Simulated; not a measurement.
## InAgTe2, response to strain

Take InAgTe2 in the chalcopyrite structure (space group I-42d, No. 122) as the base.

```
CELL_PARAMETERS angstrom
     -3.17677     3.17677     6.31871
      3.17677    -3.17677     6.31871
      3.17677     3.17677    -6.31871
ATOMIC_POSITIONS crystal
  In 0.50000 0.50000 0.00000
  In 0.25000 0.75000 0.50000
  Te 0.37500 0.36482 0.48982
  Te 0.63518 0.12500 0.01018
  Te 0.87500 0.88518 0.51018
  Te 0.11482 0.62500 0.98982
  Ag 0.00000 0.00000 0.00000
  Ag 0.75000 0.25000 0.50000
```

Cartesian axes are those of the cell as printed.

Strains are applied to the cell and any free atomic positions relax.

The values are results of LDA/PAW, no spin-orbit coupling, not measurements.

Candidates:
(a) uniaxial strain ε_zz = −0.75 %
(b) uniaxial strain ε_zz = −3.00 %
(c) uniaxial strain ε_zz = −1.50 %
(d) uniaxial strain ε_zz = −2.25 %

Notes on the quantities. energy relative to the base: free energy F.

Order them by energy relative to the base, lowest first.

(a) uniaxial strain ε_zz = −0.75 % (+0.3 meV/atom), (c) uniaxial strain ε_zz = −1.50 % (+1.4 meV/atom), (d) uniaxial strain ε_zz = −2.25 % (+3.2 meV/atom), (b) uniaxial strain ε_zz = −3.00 % (+5.7 meV/atom)

No phonon test of stability was made. All final runs are without spin polarisation.
